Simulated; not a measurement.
V_Ti in metastable TiSi2 (Cmcm) (start: the Ti site; 144-site cell, 3×3×4 shifted sampling), charge 0. Computed with PBE, PAW (plane waves to 420 eV).

```
Item                                       Result
--------------------------------  ---------------
total energy of the defect cell   -178600.8286 eV
total energy of the perfect cell  -181103.2040 eV
μ(Ti) in hcp Ti, atoms added −1     -2499.6668 eV
Δμ(Ti), Si-rich                         -1.697 eV
```

Problem. Work out the formation energy.

Solution. E_f = E(defect) − E(perfect) − Σ n μ = 2502.375 − (2501.363) = 1.01 eV.
